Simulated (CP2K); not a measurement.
**CP2K on KCrF₆ (R-3, 8 atoms in the cell)**

No slip was planted in this input, yet its SCF did not converge at the first settings. Method: DFT PBEsol, GPW, DZVP-MOLOPT-SR-GTH basis, GTH-PBE potentials (GTH_POTENTIALS).

Input as run:

```
&GLOBAL
  PROJECT scf
  RUN_TYPE ENERGY_FORCE
  PRINT_LEVEL MEDIUM
&END GLOBAL
&FORCE_EVAL
  METHOD Quickstep
  STRESS_TENSOR ANALYTICAL
  &DFT
    BASIS_SET_FILE_NAME BASIS_MOLOPT
    POTENTIAL_FILE_NAME GTH_POTENTIALS
    UKS T
    MULTIPLICITY 4
    &QS
      METHOD GPW
      EPS_DEFAULT 1E-11
    &END QS
    &MGRID
      CUTOFF 600
      REL_CUTOFF 50
      NGRIDS 5
    &END MGRID
    &SCF
      SCF_GUESS ATOMIC
      EPS_SCF 1E-6
      MAX_SCF 100
      ADDED_MOS 11 11
      &DIAGONALIZATION
        ALGORITHM STANDARD
      &END DIAGONALIZATION
      &MIXING
        METHOD BROYDEN_MIXING
        ALPHA 0.3
        NBUFFER 12
      &END MIXING
      &SMEAR ON
        METHOD FERMI_DIRAC
        ELECTRONIC_TEMPERATURE [K] 232.09
      &END SMEAR
    &END SCF
    &KPOINTS
      SCHEME MONKHORST-PACK 3 3 3
    &END KPOINTS
    &XC
      &XC_FUNCTIONAL
        &PBE
          PARAMETRIZATION PBESOL
        &END PBE
      &END XC_FUNCTIONAL
    &END XC
    &PRINT
      &MO
        EIGENVALUES T
        OCCUPATION_NUMBERS T
        NDIGITS 8
        FILENAME mo
        &EACH
          QS_SCF 0
        &END EACH
        ADD_LAST NUMERIC
      &END MO
      &MULLIKEN ON
      &END MULLIKEN
    &END PRINT
  &END DFT
  &SUBSYS
    &CELL
      A 4.83384900 0.00000000 0.00000000
      B -0.67688600 4.78622200 0.00000000
      C -0.67688500 -0.77934900 4.72234500
      PERIODIC XYZ
    &END CELL
    &COORD
      SCALED
      K        0.00000000     0.00000000     0.00000000
      Cr       0.50000000     0.50000000     0.50000000
      F        0.58298000     0.26425000     0.21942000
      F        0.41702000     0.73575000     0.78058000
      F        0.21942000     0.58298000     0.26425000
      F        0.78058000     0.41702000     0.73575000
      F        0.26425000     0.21942000     0.58298000
      F        0.73575000     0.78058000     0.41702000
    &END COORD
    &KIND K
      BASIS_SET DZVP-MOLOPT-SR-GTH
      POTENTIAL GTH-PBE-q9
    &END KIND
    &KIND Cr
      BASIS_SET DZVP-MOLOPT-SR-GTH
      POTENTIAL GTH-PBE-q14
      MAGNETIZATION 3
    &END KIND
    &KIND F
      BASIS_SET DZVP-MOLOPT-SR-GTH
      POTENTIAL GTH-PBE-q7
    &END KIND
  &END SUBSYS
  &PRINT
    &FORCES ON
    &END FORCES
    &STRESS_TENSOR ON
    &END STRESS_TENSOR
  &END PRINT
&END FORCE_EVAL
```

Output (repeated stretches shortened):

```
 SCF WAVEFUNCTION OPTIMIZATION

  Step     Update method      Time    Convergence         Total energy    Change
     1 NoMix/Diag. 0.30E+00      -     1.01056300      -260.1662702883 -2.60E+02
     2 Broy./Diag. 0.30E+00      -     0.40664610      -258.7652055123  1.40E+00
     3 Broy./Diag. 0.30E+00      -     0.11398012      -260.3823814023 -1.62E+00
     4 Broy./Diag. 0.30E+00      -     0.06795082      -260.7436040631 -3.61E-01
     5 Broy./Diag. 0.30E+00      -     0.04952275      -260.0728163527  6.71E-01
     6 Broy./Diag. 0.30E+00      -     0.02259228      -260.0315875599  4.12E-02
   [... 90 lines left out ...]
    97 Broy./Diag. 0.30E+00      -     0.00499901      -260.1650447846 -1.10E-05
    98 Broy./Diag. 0.30E+00      -     0.00117808      -260.1650775894 -3.28E-05
    99 Broy./Diag. 0.30E+00      -     0.00574704      -260.1650600137  1.76E-05
   100 Broy./Diag. 0.30E+00      -     0.00039007      -260.1650322855  2.77E-05
  Leaving inner SCF loop after reaching   100 steps.

  Overlap energy of the core charge distribution:               0.00000000000083
  Self energy of the core charge distribution:               -592.43278947292822
  Core Hamiltonian energy:                                    161.33233530695085
  Hartree energy:                                             212.47832644746441
   [... lines left out ...]
  Fermi energy:                                                 0.05599452560874
  Total energy:                                              -260.16503228553347
   [... lines left out ...]

 *******************************************************************************
 *   ___                                                                       *
 *  /   \                                                                      *
 * [ABORT]                                                                     *
 *  \___/     SCF run NOT converged. To continue the calculation regardless,   *
 *    |             please set the keyword IGNORE_CONVERGENCE_FAILURE.         *
 *  O/|                                                                        *
 * /| |                                                                        *
 * / \                                                            qs_scf.F:702 *
 *******************************************************************************

 ===== Routine Calling Stack =====

            4 scf_env_do_scf
            3 qs_energies
            2 qs_forces
            1 CP2K
Abort(1) on node 0 (rank 0 in comm 0): application called MPI_Abort(MPI_COMM_WORLD, 1) - process 0
```

### Question
Which changes of the SCF settings fix it?

### Answer
This is not unique; one that fits is Convergence came with: ELECTRONIC_TEMPERATURE: 232.09 K → 2320.9 K.

```
change                                                     ending  iterations  energy (eV/atom)  net moment (μB/atom)
--------------------------------------------------  -------------  ----------  ----------------  --------------------
MIXING/NBUFFER: 12 → 20                             not converged         100                 –                     –
MIXING/NBUFFER: 12 → 4                              not converged         100                 –                     –
MIXING/METHOD: BROYDEN_MIXING → MULTISECANT_MIXING          error          39                 –                     –
ELECTRONIC_TEMPERATURE: 232.09 K → 2320.9 K             converged          18         -884.9676                  0.12
```

The starting cell comes from a database of computed structures (which also holds hypothetical and non-ambient phases and stackings), without a prior relaxation at this level.
